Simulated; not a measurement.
# Polytypes of GaN

Each stacking of close-packed layers was relaxed in full (another structure type may lie lower); h and c name layers with hexagonal and cubic neighbours, and n counts the layers along c. The k-point meshes leave errors of the order of half a meV per atom in these differences.

Values marked by level come from PBE (plane waves to 420 eV, PAW); HSE06 (plane waves to 420 eV, PAW). Geometries and values that name no level are of the first. Scalar-relativistic, without spin–orbit coupling; PBE gaps are too small against experiment. HSE06 ran on meshes of its own (6×6×2); its edges and gaps are taken over the mesh and over extra points off it, mostly where PBE has its edges.

```csv
"polytype (h, c layers)",hexagonality (%),space group,a (Å),c/(n a),"E − E(3C), PBE (meV/atom)",PBE gap (eV),HSE06 gap (eV)
21R (hccccch),29,R3m,3.217,0.8160,-1.6,–,–
18R (hcccch),33,R3m,3.217,0.8159,-1.8,–,–
24R (hccchhhc),50,R3m,3.217,0.8156,-2.7,–,–
24R (hcccchhh),50,R3m,3.217,0.8156,-2.7,–,–
4H (hchc),50,P6_3mc,3.217,0.8156,-2.9,1.62,2.84
10H (hchhhchchc),60,P3m1,3.217,0.8154,-3.4,–,–
10H (hchhhhhchh),80,P3m1,3.218,0.8150,?,–,–
```

Task: Complete the blanks.

Result: 
- 10H (hchhhhhchh), E − E(3C), PBE (meV/atom): -4.3
